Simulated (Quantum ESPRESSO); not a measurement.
## Short convergence ladders for a (110) slab of ZrOs (cut from a parent of space group no. 221; 6 atoms in the cell)

```
CELL_PARAMETERS angstrom
      3.28632     0.00000     0.00000
      0.00000     4.64756     0.00000
      0.00000     0.00000    18.64761
ATOMIC_POSITIONS crystal
  Zr 0.50000 0.50000 0.37538
  Os 0.00000 0.00000 0.37538
  Zr 0.50000 0.00000 0.50000
  Os 0.00000 0.50000 0.50000
  Zr 0.50000 0.50000 0.62462
  Os 0.00000 0.00000 0.62462
```

Base method: PBEsol, PseudoDojo standard norm-conserving (PBESOL) pseudopotentials (plane waves; Quantum ESPRESSO).

Base settings: ecutwfc = 75 Ry; occupations = smearing; smearing = gaussian; degauss = 0.0073499 Ry; potentials = {Zr: Zr.upf, Os: Os.upf}; K_POINTS = automatic 5 4 1 0 0 0; conv_thr = 1e-10 Ry; mixing_beta = 0.3.

The count of work is k-points × plane waves × bands × iterations; it is no time. Core times come from one kind of shared machine, to one figure; runs under 30 s give none.

**The vacuum**

The mesh stays at the base's, so the ladder's end is converged at best in this setting alone.

Only quantities that move along the ladder and can be compared are tabulated.

| vacuum between outermost atoms (Å) | free energy less the last step's (meV/atom) | largest difference of a force vector from the last step's (eV/Å) | count of work / last | core time / last (rough) |
|---|---|---|---|---|
| 3.0 | -401.34 | 1.957 | 0.30 | 0.2 |
| 5.0 | -49.95 | 0.179 | 0.38 | 0.3 |
| 14.0 | 0.00 | 0.000 | 0.82 | 0.6 |
| 17.0 | 0.00 | 0.000 | 1.0 | 1 |

Smallest vacuum between outermost atoms (Å) that holds the forces within 0.01 eV/Å of the last step, with all finer ones: 14.0; the step before is off by 0.18 eV/Å.

Smallest vacuum between outermost atoms (Å) that holds the free energy within 0.5 meV/atom of the last step, with all finer ones: 14.0; the step before is off by 50 meV/atom.

**The k-point mesh**

Only quantities that move along the ladder and can be compared are tabulated.

```csv
K_POINTS,free energy less the last step's (meV/atom),largest difference of a force vector from the last step's (eV/Å),count of work / last,core time / last (rough)
automatic 2 2 1 0 0 0,275.58,0.996,0.47,0.2
automatic 4 3 1 0 0 0,-15.95,0.121,0.66,0.6
automatic 5 3 1 0 0 0,8.93,0.081,0.66,0.5
automatic 5 4 1 0 0 0,0.00,0.000,1.0,1
```

Coarsest K_POINTS that holds the forces within 0.02 eV/Å: not settled: the last two steps still differ by 0.081 eV/Å, over half the tolerance, so the ladder does not show it.

Coarsest K_POINTS that holds the free energy within 5 meV/atom: not settled: the last two steps still differ by 8.9 meV/atom, over half the tolerance, so the ladder does not show it.

**The plane-wave cutoff**

The mesh stays at the base's, so the ladder's end is converged at best in this setting alone.

Only quantities that move along the ladder and can be compared are tabulated.

```csv
ecutwfc,free energy less the last step's (meV/atom),largest difference of a force vector from the last step's (eV/Å),count of work / last,core time / last (rough)
38 Ry,1408.53,0.028,0.36,0.1
52 Ry,108.12,0.001,0.58,0.6
64 Ry,3.79,0.000,0.79,0.5
75 Ry,0.00,0.000,1.0,1
```

Coarsest ecutwfc that holds the free energy within 5 meV/atom: not settled: the last two steps still differ by 3.8 meV/atom, over half the tolerance, so the ladder does not show it.

Coarsest ecutwfc that holds the forces within 0.005 eV/Å of the last step, with all finer ones: 52 Ry; the step before is off by 0.028 eV/Å.

On the base run: the starting cell comes from a database of computed structures (which also holds hypothetical and non-ambient phases and stackings), without a prior relaxation at this level. The slab is cut from that crystal, and its faces are unrelaxed. Its lattice was rescaled by up to half a per cent. Spin polarisation is off. In the base run, forces exceed 1 eV/Å. Without a gap this mesh is coarse (it stands for a supercell whose shortest in-plane vector is 16 Å).
